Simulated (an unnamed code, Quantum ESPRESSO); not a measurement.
A Quantum ESPRESSO input for a self-consistent single point of CdIn (P1, 2 atoms in the cell) (DFT, PBEsol, plane waves, GBRV 1.5 ultrasoft (PBESOL) pseudopotentials):

```fortran
&CONTROL
    calculation = 'scf'
    prefix = 'CdIn'
    outdir = './out'
    pseudo_dir = './'
    tprnfor = .true.
    tstress = .true.
/
&SYSTEM
    ibrav = 0
    nat = 2
    ntyp = 2
    ecutwfc = 40
    ecutrho = 200
    occupations = 'smearing'
    smearing = 'fd'
    degauss = 0.0073499
/
&ELECTRONS
    conv_thr = 1.0d-9
    mixing_beta = 0.7
/
ATOMIC_SPECIES
Cd   112.4140  cd_pbesol_v1.uspp.F.UPF
In   114.8180  in_pbesol_v1.4.uspp.F.UPF
ATOMIC_POSITIONS {alat}
Cd    0.012544501    0.004230533    0.920739468
In    0.487456051    0.284444248   -0.001687380
K_POINTS {automatic}
8 8 4  0 0 0
CELL_PARAMETERS {angstrom}
   3.218613000     0.000000000     0.000000000
  -1.609306000     2.787400000     0.000000000
   0.000000000     0.000000000     5.916146000
```

### Question
Give the unnamed-code input for the same structure, mesh, smearing and functional.

### Answer
This is the input that was run; spellings and numerical settings could be chosen otherwise.

Unnamed-code input:
```yaml
crystal:
  lattice:
    - [3.21861300, 0.00000000, 0.00000000]
    - [-1.60930600, 2.78740000, 0.00000000]
    - [0.00000000, 0.00000000, 5.91614600]
  atoms:
    - { symbol: Cd, position: [0.01498700, 0.00488500, 0.50091800] }
    - { symbol: In, position: [0.65168000, 0.32844800, -0.00091800] }
basis:
  ecutwfc: 30.9 Ry
kpoints:
  mp_grid: { grid: [8, 8, 4] }
hamiltonian:
  xc: pbesol
  pseudopotentials: { paw: { folder: ./paw }, kind: paw }
scf:
  occupations: { method: fermi_dirac, width: 0.0073 Ry }
output:
  forces: true
  eigenvalues: true
  stress: true
```

Basis settings and potentials, where a program has them, do not carry over. This input uses DFT, PBEsol, plane waves, PAW files made with PBE. The width in Ry is rounded to four decimals. Both were run: pressure -4.43 GPa in Quantum ESPRESSO and -3.76 in the unnamed code; largest force 0.012 eV/Å in Quantum ESPRESSO and 0.011 in the unnamed code. The unnamed code's pressure is the one without its finite-basis correction.

On Quantum ESPRESSO: the starting cell comes from a database of computed structures (which also holds hypothetical and non-ambient phases and stackings), without a prior relaxation at this level. Its lattice was rescaled by a random factor within 2.5 % of one. For this run, on top of that: atoms moved at random. With a pressure of about -4 GPa the cell is away from its equilibrium volume at this level.

On the unnamed code: the starting cell comes from a database of computed structures (which also holds hypothetical and non-ambient phases and stackings), without a prior relaxation at this level. Its lattice was rescaled by a random factor within 2.5 % of one. For this run, on top of that: atoms moved at random. With a pressure of about -4 GPa the cell is away from its equilibrium volume at this level.
